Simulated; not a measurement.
The reference is AlP in the zinc blende structure (space group F-43m, No. 216; a = 5.479 Å).

Structures relaxed with r2SCAN (plane waves to 500 eV, PAW, no spin-orbit coupling).

Base:

Simulated powder pattern, Cu Kα1, λ = 1.54056 Å (kinematic, ideal powder, no thermal factors, no anomalous dispersion; the 14 strongest lines at most, above 2 %, up to 2θ = 90°):

| 2θ (°) | I/Imax (%) | hkl |
|---|---|---|
| 28.19 | 100 | (111) |
| 46.87 | 67 | (220) |
| 55.59 | 39 | (311) |
| 68.44 | 10 | (400) |
| 75.59 | 16 | (331) |
| 87.07 | 22 | (422) |

One thing is altered: a fraction x = 0.5 of the Al sites is given to B, ordered in a cell of 8 atoms (starting symmetry I-42d) and fully relaxed.

Starting cell:

```
CELL_PARAMETERS angstrom
      0.00000    -5.05147     0.00000
      0.00000     0.00000    -5.05147
      5.05147     2.52574     2.52574
ATOMIC_POSITIONS crystal
  P  0.87500 0.87500 0.25000
  P  0.37500 0.37500 0.25000
  P  0.62500 0.12500 0.75000
  P  0.12500 0.62500 0.75000
  B  0.00000 0.00000 0.00000
  Al 0.50000 0.50000 0.00000
  B  0.75000 0.25000 0.50000
  Al 0.25000 0.75000 0.50000
```

### Question
Where do the lines fall after the change?

### Answer

Simulated powder pattern, Cu Kα1, λ = 1.54056 Å (kinematic, ideal powder, no thermal factors, no anomalous dispersion; the 14 strongest lines at most, above 2 %, up to 2θ = 90°):

```json
[
 {"2θ (°)": "30.92", "I/Imax (%)": "100", "hkl": "(112)"},
 {"2θ (°)": "32.79", "I/Imax (%)": "11", "hkl": "(103)"},
 {"2θ (°)": "40.69", "I/Imax (%)": "19", "hkl": "(211)"},
 {"2θ (°)": "48.90", "I/Imax (%)": "4.5", "hkl": "(213)"},
 {"2θ (°)": "50.70", "I/Imax (%)": "16", "hkl": "(220)"},
 {"2θ (°)": "52.06", "I/Imax (%)": "35", "hkl": "(204)"},
 {"2θ (°)": "54.90", "I/Imax (%)": "6.6", "hkl": "(301)"},
 {"2θ (°)": "60.57", "I/Imax (%)": "17", "hkl": "(312)"},
 {"2θ (°)": "62.98", "I/Imax (%)": "11", "hkl": "(116)"},
 {"2θ (°)": "73.09", "I/Imax (%)": "6.9", "hkl": "(323)"},
 {"2θ (°)": "74.52", "I/Imax (%)": "3.7", "hkl": "(400)"},
 {"2θ (°)": "83.83", "I/Imax (%)": "3.6", "hkl": "(413)"},
 {"2θ (°)": "84.90", "I/Imax (%)": "4.7", "hkl": "(325)"},
 {"2θ (°)": "84.97", "I/Imax (%)": "6.8", "hkl": "(316)"}
]
```

The indices refer to each structure's own conventional cell; one index is shown for lines that coincide. The space group is now I-42d (No. 122).

Each cell is one ordered arrangement of few atoms, which overstates ordering effects compared with a random alloy. Stability against distortions was not tested.

The program is an electronic-structure code.
